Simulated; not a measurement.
Start from Si in the diamond structure (space group Fd-3m, No. 227; a = 5.4336 Å).

Perturbation: the cell is scaled by 1.0146 in all directions, atoms relaxed at fixed cell.

Levels (PAW, earlier PAW set): PBEsol (420 eV, scalar-relativistic without spin-orbit coupling); r2SCAN (500 eV, spin-orbit coupling left out); HSE06 (420 eV, no spin-orbit coupling); PBEsol+SOC (420 eV, spin-orbit coupling included); HSE06+SOC (420 eV, spin-orbit coupling included).

One geometry, relaxed with PBEsol, under each level:

Notes on the quantities. hole mass: degenerate bands, along [100].

The valence-band top lists the three highest levels at Γ (Kramers pairs under SOC), from the VBM.

```csv
level,band gap,lowest conduction level above the VBM at special points,valence-band top at Γ,electron mass,hole mass,pressure
PBEsol,0.54 eV,X 0.68 eV; U 1.16 eV; K 1.16 eV; L 1.31 eV,"0.00, 0.00, 0.00 eV","0.93 mₑ along k, 0.19 mₑ across (off the special points)","0.15, 0.27, 0.27 mₑ (at Γ)",-3.72 GPa
r2SCAN,0.84 eV,X 0.99 eV; U 1.48 eV; K 1.48 eV; L 1.70 eV,–,"0.96 mₑ along k, 0.19 mₑ across (off the special points)","0.16, 0.26, 0.26 mₑ (at Γ)",-3.38 GPa
HSE06,?,?,–,–,–,–
PBEsol+SOC,0.53 eV,X 0.66 eV; U 1.14 eV; K 1.14 eV; L 1.29 eV,"0.00, 0.00, -0.05 eV","0.93 mₑ along k, 0.19 mₑ across (off the special points)","0.17, 0.26 mₑ (at Γ)",-3.73 GPa
HSE06+SOC,?,?,?,–,–,–
```

Give the withheld HSE06 and HSE06+SOC results. Their special points are Γ, X, U and K only; L is left out, though it need not lie above Γ.


- HSE06, band gap: 1.21 eV
- HSE06, lowest conduction level above the VBM at special points: X 1.36 eV; U 1.87 eV; K 1.87 eV; Γ 3.29 eV
- HSE06+SOC, band gap: 1.20 eV
- HSE06+SOC, lowest conduction level above the VBM at special points: X 1.35 eV; U 1.86 eV; K 1.86 eV; Γ 3.25 eV
- HSE06+SOC, valence-band top at Γ: 0.00, 0.00, -0.05 eV

Single points use the geometry relaxed with PBEsol. Their cutoffs differ, which shifts pressures a little. HSE06 was sampled on its mesh, a few special points and the semilocal edge points, so its gap is an upper bound. The spin-orbit shifts are approximate. The cells carry an imposed strain or load. Effective masses come from finite differences of ±0.01 Å⁻¹. Along k means along the line from Γ to the band edge. Whether these cells are dynamically stable was not tested.
